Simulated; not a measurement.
# Response to strain in TiC

Start from TiC in the rock salt structure (space group Fm-3m, No. 225; a = 4.333 Å; relaxed with 0.1 eV smearing). Axes: x, y, z lie along the cube axes.

Strains are applied to the cell and any free atomic positions relax; under biaxial strain the out-of-plane vector relaxes too.

Level of theory: PBE, scalar-relativistic without spin-orbit coupling, earlier PAW set.

Candidates:
(a) uniaxial strain ε_xx = −0.92 %
(b) biaxial strain −1.78 %, plane normal [111], relaxed out of plane
(c) isotropic strain +5.04 %
(d) isotropic strain +1.45 %

Notes on the quantities. energy relative to the base: free energy F.

Q: Order them by energy relative to the base, lowest first.

A: (a) uniaxial strain ε_xx = −0.92 % (+1.4 meV/atom), (b) biaxial strain −1.78 %, plane normal [111], relaxed out of plane (+11 meV/atom), (d) isotropic strain +1.45 % (+14 meV/atom), (c) isotropic strain +5.04 % (+156 meV/atom)

Whether these cells are dynamically stable was not tested. The final runs are not spin-polarised.
